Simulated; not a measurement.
**Response to strain in Cs2AgBiBr6**

Base system: Cs2AgBiBr6 (space group Fm-3m, No. 225; a = 11.4791 Å). Axes: x, y, z lie along the cube axes.

Strains are applied to the cell and any free atomic positions relax.

The values are results of PBE (plane waves to 420 eV, PAW, no spin-orbit coupling), not measurements.

Candidates:
(a) uniaxial strain ε_zz = +1.50 %
(b) uniaxial strain ε_zz = +0.75 %
(c) uniaxial strain ε_zz = +3.00 %
(d) uniaxial strain ε_zz = +2.25 %

### Question
Order them by largest internal atomic displacement, lowest first.

### Answer
(b) uniaxial strain ε_zz = +0.75 % (0.015 Å), (a) uniaxial strain ε_zz = +1.50 % (0.032 Å), (d) uniaxial strain ε_zz = +2.25 % (0.049 Å), (c) uniaxial strain ε_zz = +3.00 % (0.068 Å)

Stability against distortions was not tested.

The program is a quantum-chemistry and plane-wave code.
